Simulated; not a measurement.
Worked example: self-consistent single point of MgTe (F-43m, 2 atoms in the cell) in the unnamed code.

Level of theory: HSE06, PAW files made with PBE (plane waves; the unnamed code).

```yaml
crystal:
  lattice:
    - [0.00000, 3.20582, 3.20582]
    - [3.20582, 0.00000, 3.20582]
    - [3.20582, 3.20582, 0.00000]
  atoms:
    - { symbol: Mg, position: [0.00000, 0.00000, 0.00000] }
    - { symbol: Te, position: [0.75000, 0.75000, 0.75000] }
```

Reference input (self-consistent single point, DFT, PBE0, plane waves, PAW files made with PBE): basis.ecutwfc = 420 eV; kpoints.mp_grid.grid = 7 7 7; hamiltonian.xc = pbe0; hamiltonian.pseudopotentials = {kind: paw} (the program's default PAW files); scf.occupations.method = fixed. This run's input differs from it in these lines:

Unnamed-code input:
```diff
@@ -13,3 +13,3 @@
 hamiltonian:
-  xc: pbe0
+  xc: hse06
   pseudopotentials: { paw: { folder: ./paw }, kind: paw }
```

Log, with long lists cut:

```
   [... inner SCF lines left out ...]
SCF 1 stopped early in 4 iterations: F = -8905.602466 eV  dr2 = 2.17e-4
Functional: x = pbe(κ = 0.804, μ = 0.2195149727645171) + 0.25 (exact − pbe) at short range (hse, ω = 0.20786987370883472 Å⁻¹), c = pbe(β = 0.06672455060314922); HSE06 as pw.x's `hse` composes it (authors' and Libxc's form: `xc: wpbeh`)
Exchange kernel: α = 0.2500, screened, ω = 0.2079 Å⁻¹, Wigner–Seitz truncation, v(0) = 1046.9308 eV·Å³, q-mesh 7×7×7, nearest image of the exchange supercell L = 31.74 Å, pair-density grid 18×18×18, without the augmentation charges, whose exchange [...]
SCF 2 stopped early in 5 iterations: F = -8910.571321 eV  dr2 = 9.41e-7
hybrid outer 1: dexx = +3.379e-3 eV, tail = 2.85e-5 eV
Exchange kernel: α = 0.2500, screened, ω = 0.2079 Å⁻¹, Wigner–Seitz truncation, v(0) = 1046.9308 eV·Å³, q-mesh 7×7×7, nearest image of the exchange supercell L = 31.74 Å, pair-density grid 18×18×18, without the augmentation charges, whose exchange [...]
SCF 3 converged in 4 iterations: F = -8910.571198 eV  dr2 = 1.41e-9
hybrid outer 2: dexx = +1.189e-7 eV, tail = 1.62e-8 eV, Δε = 1.66e-3 eV (about 8.43e-5 eV left of the loop's levels)
hybrid SCF converged: 2 outer / 9 inner (+4 warm-up), last move |dexx| = 1.19e-7 eV, tail = 1.62e-8 eV
Stability not checked (fock_operator)
Free energy (F): -8910.571198 eV
Frozen-core exchange: fock
Internal energy: -8910.571198 eV  (E = F + TS)
E sigma→0 (E₀):  -8910.571198 eV
Fermi energy:    3.971671 eV
--- Forces (eV/Å), atoms counted from 1 ---
  atom   1  Mg    -0.00000000     0.00000000    -0.00000000
  atom   2  Te     0.00000000    -0.00000000    -0.00000000
--- Stress (GPa, compression-positive) ---
        0.938971      -0.000000      -0.000000
        0.000000       0.938971       0.000000
       -0.000000       0.000000       0.938971
  P = ⅓ Tr σ = 0.9390 GPa (9.390 kbar)
  The stress holds the Pulay correction. Without it, at fixed plane waves, as pw.x and ABINIT print it: P = 0.9227 GPa
```

The run converged, with 13 iterations in all over 3 SCF loops. Against the reference run the pressure hardly changes (0.92 to 0.94 GPa) and the gap on the mesh goes from 4.023 to 3.388 eV.

The starting cell comes from a database of computed structures (which also holds hypothetical and non-ambient phases and stackings), without a prior relaxation at this level. Its lattice was rescaled by a random factor within 2.5 % of one. Spin-orbit coupling is off. The unnamed code's pressure includes its estimate of the finite-basis (Pulay) stress.

Cost on one core of a shared machine: roughly 70 s.
